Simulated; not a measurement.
Start of a relaxation of (BaO)9/(ScAs)9 rock salt (001) superlattice on ScAs:

```
CELL_PARAMETERS angstrom
      3.87812     0.00000     0.00000
      0.00000     3.87812     0.00000
      0.00000     0.00000    50.25480
ATOMIC_POSITIONS crystal
  Ba 0.00000 0.00000 0.00000
  O  0.50000 0.50000 0.00000
  Ba 0.50000 0.50000 0.05657
  O  0.00000 0.00000 0.05657
  Ba 0.00000 0.00000 0.11314
  O  0.50000 0.50000 0.11314
  Ba 0.50000 0.50000 0.16971
  O  0.00000 0.00000 0.16971
  Ba 0.00000 0.00000 0.22628
  O  0.50000 0.50000 0.22628
  Ba 0.50000 0.50000 0.28284
  O  0.00000 0.00000 0.28284
  Ba 0.00000 0.00000 0.33941
  O  0.50000 0.50000 0.33941
  Ba 0.50000 0.50000 0.39598
  O  0.00000 0.00000 0.39598
  Ba 0.00000 0.00000 0.45255
  O  0.50000 0.50000 0.45255
  Sc 0.50000 0.50000 0.50811
  As 0.00000 0.00000 0.50811
  Sc 0.00000 0.00000 0.56265
  As 0.50000 0.50000 0.56265
  Sc 0.50000 0.50000 0.61719
  As 0.00000 0.00000 0.61719
  Sc 0.00000 0.00000 0.67173
  As 0.50000 0.50000 0.67173
  Sc 0.50000 0.50000 0.72628
  As 0.00000 0.00000 0.72628
  Sc 0.00000 0.00000 0.78082
  As 0.50000 0.50000 0.78082
  Sc 0.50000 0.50000 0.83536
  As 0.00000 0.00000 0.83536
  Sc 0.00000 0.00000 0.88990
  As 0.50000 0.50000 0.88990
  Sc 0.50000 0.50000 0.94444
  As 0.00000 0.00000 0.94444
```

Calculation: PBE (plane waves to 420 eV, PAW). Spin–orbit coupling is left out. Its k-point mesh 10×10×1, Fermi–Dirac width 0.05 eV.

Held fixed: cell quantities a, b, angles; free forces relaxed under 0.02 eV/Å.

Question: What does it relax into, and how much energy is released?

Answer: The energy falls by 1.092 eV, and the end has space group P4/mmm, which the start had and the run cannot lower.

```
CELL_PARAMETERS angstrom
      3.87812     0.00000     0.00000
      0.00000     3.87812     0.00000
      0.00000     0.00000    50.57464
ATOMIC_POSITIONS crystal
  Ba 0.00000 0.00000 0.00123
  O  0.50000 0.50000 0.99077
  Ba 0.50000 0.50000 0.06091
  O  0.00000 0.00000 0.05792
  Ba 0.00000 0.00000 0.11600
  O  0.50000 0.50000 0.11258
  Ba 0.50000 0.50000 0.17153
  O  0.00000 0.00000 0.16999
  Ba 0.00000 0.00000 0.22628
  O  0.50000 0.50000 0.22628
  Ba 0.50000 0.50000 0.28102
  O  0.00000 0.00000 0.28256
  Ba 0.00000 0.00000 0.33655
  O  0.50000 0.50000 0.33997
  Ba 0.50000 0.50000 0.39164
  O  0.00000 0.00000 0.39463
  Ba 0.00000 0.00000 0.45132
  O  0.50000 0.50000 0.46178
  Sc 0.50000 0.50000 0.50314
  As 0.00000 0.00000 0.51089
  Sc 0.00000 0.00000 0.56398
  As 0.50000 0.50000 0.56261
  Sc 0.50000 0.50000 0.61713
  As 0.00000 0.00000 0.61819
  Sc 0.00000 0.00000 0.67206
  As 0.50000 0.50000 0.67196
  Sc 0.50000 0.50000 0.72628
  As 0.00000 0.00000 0.72628
  Sc 0.00000 0.00000 0.78049
  As 0.50000 0.50000 0.78060
  Sc 0.50000 0.50000 0.83542
  As 0.00000 0.00000 0.83436
  Sc 0.00000 0.00000 0.88858
  As 0.50000 0.50000 0.88994
  Sc 0.50000 0.50000 0.94941
  As 0.00000 0.00000 0.94166
```
